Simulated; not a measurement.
For CdSe (model structure, within 0.1 Å of Fm-3m, No. 225, 8 atoms in the cell), PBEsol (plane waves, PAW) gives:

```
Quantity                              Value
---------------------------  --------------
equilibrium volume per atom   22.28 Å³/atom
enthalpy of formation        -0.479 eV/atom
```

What does PBE-D3(BJ) (PAW) give for the same quantities?


- equilibrium volume per atom: 22.59 Å³/atom (increases by 1.4 %)
- formation enthalpy: -0.503 eV/atom (moves by -0.024 eV/atom)

Changes are worked out from the printed values.

Unless a cell is named, each level is at its own relaxed cell (PBEsol 22.28, PBE-D3(BJ) 22.59 Å³/atom).

The program's density-functional and Hartree–Fock values are scalar-relativistic unless marked +SOC, with PAW data made under PBE.

A model structure was made by putting elements into a prototype or built by hand; it is no filed structure, need not be a known phase, and can be a saddle point held by its symmetry.
